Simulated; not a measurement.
# By hand: formation energy of V_Cd in Cd (hcp, P6₃/mmc)

Subject: the formation energy of V_Cd in Cd (hcp, P6₃/mmc). Reaction: 35 Cd (hcp) → cell A.

A: a supercell of 36 sites of Cd (hcp, P6₃/mmc) with one empty Cd site amid 12 Cd; spin state with PBE: run without spin.

Setting: static, neutral cells (PAW) whose structures rest at the PBE level. The program runs with its default PAW set. Larger cells are relaxed from a start prepared with the learned potential CHGNet, on a coarser mesh till forces fall under 0.03 eV/Å, which some starts already meet. A dispersion term (D3(BJ), or D4 for r2SCAN) was computed beside these levels and is taken off wherever the name lacks it. Space groups of crystals are read within 0.01 Å. Mesh and cell size may move defect energies by 0.1 eV or more. Cell A has symmetry P-6m2 within 0.02 Å and got no random move, so less symmetric positions, which may lie lower, weren't tried.

Total energies of the cells in eV, at zero smearing width. They compare only within one column; the weights balance every element.

| cell | atoms | weight | PBE |
|---|---|---|---|
| A: Cd:V_Cd | 35 | +1 | -288905.65532 |
| Cd (hcp) | 36 | −35/36 | -297160.46360 |

PBE: (-288905.65532) − 35/36 × (-297160.46360) = 0.351 eV.

What follows from the PBE value: With the reservoirs of the reaction as written, and without entropy terms or charged states, the share of sites that hold the defect in equilibrium is exp(−0.35 eV/k_BT) = 0.017 at 1000 K. That is a formal figure only: cadmium melts far below 1000 K, and in the solid the share is smaller.
